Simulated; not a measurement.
Band offset of MgTe/CdTe (110) on MgTe by the potential line-up, from a (110) superlattice of 5 layers of MgTe and 7 of CdTe (both in the zinc blende type), in-plane lattice that of MgTe; the cell holds Mg5Te12Cd7 (MgTe held in this type, which need not be the stable form). Offsets are the edge of CdTe less that of MgTe.

Values marked by level come from PBE (plane waves to 420 eV, PAW); HSE06 (plane waves to 420 eV, PAW). Geometries and values that name no level are of the first. Spin–orbit coupling is left out; with elements this heavy it can move edges by tenths of an eV. Its k-point mesh 5×4×1, Fermi–Dirac width 0.01 eV. HSE06 ran on meshes of its own (4×3×4); its edges and gaps are taken over the mesh and over extra points off it, mostly where PBE has its edges.

```tsv
quantity (eV)	MgTe	CdTe
valence edge over the bulk's mean potential (HSE06)	-0.962	-0.483
conduction edge over the same (HSE06)	2.208	0.936
```

In the superlattice the mean electrostatic potential energy in CdTe lies +0.237 eV against that in MgTe (PBE).

Problem. Work out the offsets and the type of alignment.

Solution. Valence: -0.483 − (-0.962) + (+0.237) = +0.72 eV. Conduction: 0.936 − (2.208) + (+0.237) = -1.03 eV. The junction is type I (straddling).
